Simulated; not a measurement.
Consider Na in the bcc (W type) structure (space group Im-3m, No. 229; a = 4.197 Å).

The other end (x = 1) is K in the bcc (W type) structure (space group Im-3m, No. 229): 73.74 Å³/atom, gap zero.

All numbers come from Kohn–Sham DFT with the PBE functional, run with PAW and 420 eV plane waves, without spin-orbit coupling, earlier PAW set.

Perturbation: a fraction x = 0.75 of the Na sites is given to K, ordered in a cell of 4 atoms (starting symmetry Immm) and fully relaxed.

Tabulated Pauling electronegativity and covalent radius: Na 0.93, 1.66 Å; K 0.82, 2.03 Å.

Starting cell:

```yaml
crystal:
  lattice:
    - [0.00000, 0.00000, -5.05399]
    - [-5.05399, 5.05399, 0.00000]
    - [7.58099, 2.52700, 2.52700]
  atoms:
    - { symbol: K, position: [0.00000, 0.00000, 0.00000] }
    - { symbol: K, position: [0.50000, 0.50000, 0.00000] }
    - { symbol: K, position: [0.25000, 0.75000, 0.50000] }
    - { symbol: Na, position: [0.75000, 0.25000, 0.50000] }
```

### Question
Estimate the effect on the mixing energy and deviation of the volume from the linear.

### Answer
The mixing energy amounts to +0.02 eV/atom (to 0.01 eV only: unlike meshes or grids); the deviation of the volume from the linear (Vegard-type) interpolation amounts to -1.7 %.

These are small ordered cells, not random alloys; other orderings at the same x differ. Whether these cells are dynamically stable was not tested.
